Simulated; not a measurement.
Electronic density of states of amorphous germanium telluride (Ge$_{20}$Te$_{80}$), density 5.57 g/cm³, on a 2×2×2 Γ-centred mesh with a Gaussian width of 0.1 eV; energies count from the Fermi level. Cell and mesh are small, so fine structure isn't converged. Computed with PBE, scalar-relativistic without spin-orbit coupling, PAW (unnamed code default set, large-core Te) (plane waves to 420 eV). Sampling: a 2×2×2 Γ-centred mesh; Fermi-Dirac width 0.05 eV; no spin polarisation. The levels at the Fermi energy are partly filled. A closed spacing in one fast-quenched cell at PBE doesn't show the material to be a metal.

Preparation: random packing, a CHGNet melt and quench, and a DFT relaxation. The hot cell started wider than the set density and was brought back towards it in steps. It is the lowest in DFT energy of 4 quenches. It is a model cell: composition and starting density were chosen by hand, and all elements were melted together. No dispersion term was used. Its density started from a set value of 5.57 and ended at 5.57 g/cm³. The simulated quench (nominally 21 K/ps over its main leg) is rapid and tends to freeze in more defects than a deposited or slowly cooled glass has. A cell of this size samples the disorder only roughly. The volume was held where the preparation left it and the shape relaxed, at a PBE pressure of 0.7 GPa. Stress components on the final sampling reach 0.7 GPa. On a 2×2×2 Γ-centred mesh force components of up to 0.20 eV/Å stay, since the relaxation ran on the zone centre alone.

```tsv
E - EF (eV)	states/(eV atom)
-12.00	0.42
-11.90	0.41
-11.80	0.40
-11.70	0.42
-11.60	0.43
-11.50	0.46
-11.40	0.51
-11.30	0.55
-11.20	0.55
-11.10	0.58
-11.00	0.56
-10.90	0.52
-10.80	0.48
-10.70	0.46
-10.60	0.47
-10.50	0.40
-10.40	0.34
-10.30	0.38
-10.20	0.46
-10.10	0.44
-10.00	0.43
-9.90	0.39
-9.80	0.38
-9.70	0.43
-9.60	0.30
-9.50	0.10
-9.40	0.09
-9.30	0.08
-9.20	0.01
-9.10	0.00
-9.00	0.00
-8.90	0.00
-8.80	0.00
-8.70	0.00
-8.60	0.00
-8.50	0.00
-8.40	0.00
-8.30	0.06
-8.20	0.22
-8.10	0.34
-8.00	0.41
-7.90	0.39
-7.80	0.34
-7.70	0.33
-7.60	0.36
-7.50	0.44
-7.40	0.39
-7.30	0.29
-7.20	0.25
-7.10	0.14
-7.00	0.03
-6.90	0.00
-6.80	0.00
-6.70	0.00
-6.60	0.00
-6.50	0.00
-6.40	0.00
-6.30	0.00
-6.20	0.00
-6.10	0.00
-6.00	0.00
-5.90	0.00
-5.80	0.00
-5.70	0.00
-5.60	0.00
-5.50	0.00
-5.40	0.00
-5.30	0.05
-5.20	0.19
-5.10	0.36
-5.00	0.48
-4.90	0.55
-4.80	0.64
-4.70	0.68
-4.60	0.67
-4.50	0.71
-4.40	0.77
-4.30	0.74
-4.20	0.71
-4.10	0.70
-4.00	0.71
-3.90	0.72
-3.80	0.72
-3.70	0.70
-3.60	0.72
-3.50	0.72
-3.40	0.72
-3.30	0.73
-3.20	0.73
-3.10	0.72
-3.00	0.71
-2.90	0.75
-2.80	0.78
-2.70	0.76
-2.60	0.74
-2.50	0.71
-2.40	0.70
-2.30	0.75
-2.20	0.76
-2.10	0.74
-2.00	0.78
-1.90	0.79
-1.80	0.74
-1.70	0.77
-1.60	0.80
-1.50	0.80
-1.40	0.81
-1.30	0.83
-1.20	0.84
-1.10	0.82
-1.00	0.83
-0.90	0.80
-0.80	0.81
-0.70	0.82
-0.60	0.76
-0.50	0.63
-0.40	0.52
-0.30	0.43
-0.20	0.33
-0.10	0.20
0.00	0.12
0.10	0.11
0.20	0.17
0.30	0.32
0.40	0.41
0.50	0.47
0.60	0.53
0.70	0.60
0.80	0.68
0.90	0.70
1.00	0.74
1.10	0.74
1.20	0.70
1.30	0.72
1.40	0.73
1.50	0.72
1.60	0.68
1.70	0.61
1.80	0.59
```
